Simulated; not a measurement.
We consider WC (Fm-3m, No. 225; start mp-13136; another space group than a measured phase of this formula), described by LDA (plane waves, PAW).

From the output:

```
WARN output.stress: scf.convergence.dr2_threshold = 1e-7 eV (the SCF's general default) is looser than the 2e-10 eV advised for a printed stress (1e-10 eV for …
Relaxation: its limit of steps is 80 (relax.max_steps)
Crystal: 2 atoms, lattice volume = 20.594 Å³
Basis set: ecut = 520 eV, 537 PW (Γ), exchange–correlation on 48×48×48 points (8 copies of the dense FFT grid, shifted against one another)
Bands: 13, of which v1, the nominal top of the filled ones, is band 9 counted from 1 (8 counted from 0)
Symmetry: 48 space group operations
Space group: Fm-3m (ITA 225), of the structure as read, at distance tolerance 2.7e-5 Å
k-points: 328 of 10648
Functional: x = slater, c = lda
SCF iter   1: F=—  HF=-10372.434673 eV  |F-HF|=—  |Δ(HF+E_count)|=         —  Δρ=6.29e-3  dr2=5.21e-3
SCF iter   2: F=—  HF=-10372.434281 eV  |F-HF|=—  |Δ(HF+E_count)|=   3.92e-4  Δρ=4.12e-3  dr2=2.93e-3
  ...
SCF iter   5: F=-10372.433792 eV  HF=-10372.433792 eV  |F-HF|=2.68e-8  |Δ(HF+E_count)|=   1.70e-6  Δρ=2.37e-5  dr2=5.01e-8
SCF iter   6: F=-10372.433792 eV  HF=-10372.433792 eV  |F-HF|=1.06e-10  |Δ(HF+E_count)|=   1.49e-8  Δρ=2.17e-6  dr2=2.83e-10
SCF 1 converged in 6 iterations: F = -10372.433792 eV  dr2 = 2.83e-10
relax step   1: F+E_penalty+E_count = -10372.43379232 eV  Δ(F+E_penalty+E_count) = +0.000e0 eV  max|allowed force component| = 2.393e-29 eV/Å  Δτ_max = 0.0000 Å  (6 SCF iters, accepted)
SCF converged after 6 iterations
Free energy (F): -10372.433792 eV
Internal energy: -10372.425090 eV  (E = F + TS)
E sigma→0 (E₀):  -10372.429441 eV
Fermi energy:    21.980684 eV
--- Forces (eV/Å), atoms counted from 1 ---
  atom   1  W     -0.00000000     0.00000000    -0.00000000
  atom   2  C      0.00000000    -0.00000000     0.00000000
--- Stress (GPa, compression-positive) ---
       -7.686654       0.000000      -0.000000
        0.000000      -7.686654       0.000000
        0.000000      -0.000000      -7.686654
  P = ⅓ Tr σ = -7.6867 GPa (-76.867 kbar)
```

Q: Write an input file that produces this run.

A: This is not unique; one that fits is 
Input:
```yaml
crystal:
  lattice:
    - [0.0, 2.1755572186, 2.1755572186]
    - [2.1755572186, 0.0, 2.1755572186]
    - [2.1755572186, 2.1755572186, 0.0]
  atoms:
    - { symbol: W, position: [0.0, 0.0, 0.0] }
    - { symbol: C, position: [0.5, 0.5, 0.5] }
basis:
  ecutwfc: 520
  ecutrho_ratio: 4
  xc_grid: 2
kpoints:
  mp_grid: { grid: [22, 22, 22] }
hamiltonian:
  xc: lda
  dispersion: none
  pseudopotentials: { kind: paw }
scf:
  occupations: { method: fermi_dirac, width: 0.05 }
output:
  forces: true
  stress: true
  eigenvalues: true
relax:
  f_tol: 0.004
  escape_saddle: false
  max_steps: 80
```

The cell is one volume of an energy–volume scan, off the minimum.

The PAW data were made under PBE.

Note: the run has no spin polarisation, so it can have missed a magnetic state. Note: the relaxation could not lower the start's symmetry, so the cell can be a saddle point above a distorted one.

The result took very roughly 8 core-seconds.

A start named mp-… is a Materials Project structure, which can be a computed phase never made.
